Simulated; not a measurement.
Reference: ZnS (F-43m), r2SCAN with spin-orbit coupling, rigid bands (plane waves, PAW); axes and stresses refer to this cell.

```
ZnS
1.0
    0.00000     2.67826     2.67826
    2.67826     0.00000     2.67826
    2.67826     2.67826     0.00000
Zn S
1 1
Direct
  0.00000   0.00000   0.00000
  0.25000   0.25000   0.25000
```

The band gap comes out as 2.77 eV. The hole conductivity mass is 0.85 mₑ and the Seebeck coefficient, n-type 1e19 cm⁻³ is -117 μV/K.

| Change | band gap | hole conductivity mass | Seebeck coefficient, n-type 1e19 cm⁻³ |
|---|---|---|---|
| biaxial stress in (001) of -4 GPa (compression positive) | ? | 0.57 mₑ | -114 μV/K |
| biaxial stress in (111) of 2 GPa (compression positive) | 2.80 eV | 0.75 mₑ | -119 μV/K |
| biaxial stress in (111) of 3 GPa (compression positive) | ? | 0.73 mₑ | -119 μV/K |
| hydrostatic pressure of -1 GPa (compression positive) | 2.71 eV | 0.86 mₑ | -116 μV/K |
| hydrostatic pressure of -3 GPa (compression positive) | 2.58 eV | ? | -114 μV/K |
| hydrostatic pressure of 6 GPa (compression positive) | 3.08 eV | 0.78 mₑ | ? |

### Question
Fill in the missing entries.

### Answer

- biaxial stress in (001) of -4 GPa (compression positive), band gap: 2.40 eV
- biaxial stress in (111) of 3 GPa (compression positive), band gap: 2.80 eV
- hydrostatic pressure of -3 GPa (compression positive), hole conductivity mass: 0.89 mₑ
- hydrostatic pressure of 6 GPa (compression positive), Seebeck coefficient, n-type 1e19 cm⁻³: -122 μV/K

Masses are for dilute carriers at 300 K, harmonic means over directions unless an axis is named. Seebeck coefficients are for the stated density at 300 K, with one relaxation time for all states and whether or not that doping can be reached. Cells and atoms were relaxed with PBEsol, and stresses and pressures are the targets of that relaxation; r2SCAN gives the bands on these fixed structures.  The structure type is held under load, also where the real crystal would transform.
